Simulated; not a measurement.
Start from CaB₆ (space group Pm-3m, No. 221; a = 4.148 Å). Axes: x, y, z lie along the cube axes.

Calculations: PBE, spin-orbit coupling left out.

Before the change:

- Pressure: 0.0 GPa

The change: uniaxial strain ε_yy = −4.33 %, all other strain components held at zero; the atoms relax in the strained cell.

Task: Estimate the effect on the energy relative to the base.

Result: The energy increases by 28 meV/atom.

Task: Predict the new pressure.

Result: The pressure (mean of the normal stresses, compression positive) goes from zero to 7.4 GPa.

The mesh was chosen for an insulator and is coarse for the gapless case. Stability against distortions was not tested. All final runs are without spin polarisation.
